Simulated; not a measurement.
Start from KMgF$_{3}$ in the cubic perovskite structure (space group Pm-3m, No. 221; a = 3.9913 Å). Axes: x, y, z lie along the cube axes.

The change: compressive biaxial strain of 0.95 % in the plane normal to [111], as in epitaxy on a mismatched substrate; the out-of-plane cell vector and the atoms relax.

Levels (PAW): PBEsol (420 eV, spin-orbit coupling left out); r2SCAN (500 eV, scalar-relativistic without spin-orbit coupling).

The geometry is relaxed with PBEsol.

| Item | Result |
|---|---|
| PBEsol smallest direct gap | 7.51 eV |
| PBEsol lowest conduction level above the VBM at special points | Γ 7.21 eV; L 10.02 eV; T 10.32 eV; H₀ 10.32 eV |
| PBEsol pressure | 0.97 GPa |

With r2SCAN at the same geometry, the smallest direct gap rises by 1.12 eV to 8.63 eV; the lowest conduction level above the VBM at special points becomes Γ 8.33 eV; L 11.07 eV; T 11.40 eV; H₀ 11.40 eV (PBEsol: Γ 7.21 eV; L 10.02 eV; T 10.32 eV; H₀ 10.32 eV); the pressure drops by 0.567 GPa to 0.41 GPa.

Single points use the geometry relaxed with PBEsol. Their cutoffs differ, which shifts pressures a little. No phonon test of stability was made. Labels are those of the standard path for the cell's own space group.
